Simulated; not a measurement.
S on the 1x1 (100) surface of rock-salt MgO (cut with top plane Mg + O), one in a 2x2 cell, energies for each (36.2 Å²). Energies are against ⅛ S8(g), without zero-point or thermal terms; each row is named by its start.

Host crystal: rock-salt MgO, with a band gap (PBE, scalar-relativistic without spin-orbit coupling).

The numbers are results of PBE (plane waves to 420 eV, PAW), not measurements.

Model: 33-atom slab, 6.4 Å thick at the start under the adsorbate (thin: gaps and levels are the slab's own), 3x3x1 mesh, Fermi-Dirac 0.01 eV, dipole correction, 16 atoms held, the rest relaxed; each run with such symmetry as its start has; spin-polarised, no spin-orbit, no U, no dispersion correction.

A negative adsorption energy means that the adsorbate is more stable on the surface than in its reference. Heights count from the host atoms within 0.3 Å of the top one.

```json
[
 {"starting site": "top O (the adsorbate paired with a surface O atom)", "E_ads (eV)": "1.02", "height (Å)": "1.72", "nearest host atom (Å)": "O 1.81", "bonded to": "4 Mg + O", "change of the vacuum step (eV)": "1.37", "lateral drift (Å)": "0.0", "moment (μB)": "0.0"},
 {"starting site": "top Mg", "E_ads (eV)": "?", "height (Å)": "2.60", "nearest host atom (Å)": "Mg 2.54", "bonded to": "Mg", "change of the vacuum step (eV)": "1.02", "lateral drift (Å)": "0.0", "moment (μB)": "2.0"},
 {"starting site": "hollow Mg-Mg-O-O", "E_ads (eV)": "2.14", "height (Å)": "?", "nearest host atom (Å)": "Mg 2.60", "bonded to": "2 Mg", "change of the vacuum step (eV)": "1.32", "lateral drift (Å)": "0.0", "moment (μB)": "2.0"},
 {"starting site": "bridge Mg-O (span 2.1 Å)", "E_ads (eV)": "2.36", "height (Å)": "2.34", "nearest host atom (Å)": "O 2.55", "bonded to": "Mg", "change of the vacuum step (eV)": "1.25", "lateral drift (Å)": "0.1", "moment (μB)": "2.0"}
]
```

Fill in the missing entries.


- top Mg, E_ads (eV): 2.57
- hollow Mg-Mg-O-O, height (Å): 2.13
